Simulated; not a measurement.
**Carrier properties of CsPbCl₃ under load (space group Cmmm)**

Here is the system:

```yaml
crystal:
  lattice:
    - [5.54460, -0.48063, 0.00000]
    - [-0.48063, 5.54460, 0.00000]
    - [0.00000, 0.00000, 5.64875]
  atoms:
    - { symbol: Cs, position: [0.00000, 0.00000, 0.00000] }
    - { symbol: Pb, position: [0.50000, 0.50000, 0.50000] }
    - { symbol: Cl, position: [0.00000, 0.50000, 0.50000] }
    - { symbol: Cl, position: [0.50000, 0.00000, 0.50000] }
    - { symbol: Cl, position: [0.50000, 0.50000, 0.00000] }
```

Method: PBEsol with spin-orbit coupling, rigid bands (plane waves, PAW). Condition of this run: uniaxial stress along [110] of 2 GPa (compression positive) (the target of the relaxation). How the cell was made: cell and atoms of the untilted cubic perovskite relaxed with PBEsol, then loaded as said. The octahedral tilts of the room-temperature phase, which widen the gap, are left out.

The band gap is 0.51 eV and the electron conductivity mass (300 K, dilute) is 0.154 (x), 0.154 (y), 0.159 (z) mₑ. The hole conductivity mass (300 K, dilute) is 0.130 (x), 0.130 (y), 0.146 (z) mₑ and the effective density of states N_c (300 K) comes out as 1.4e18 cm⁻³. The effective density of states N_v (300 K) comes out as 1.1e18 cm⁻³ and the density-of-states mass, electrons is 0.145 mₑ. The density-of-states mass, holes is 0.126 mₑ. The Seebeck coefficient, n-type 1e19 cm⁻³, 300 K is -94 μV/K and the Seebeck coefficient, p-type 1e19 cm⁻³, 300 K comes out as 84 μV/K.

Rigid bands; masses and Seebeck coefficients take one relaxation time τ for all states and one kind of carrier; polarons and phonon drag are left out.
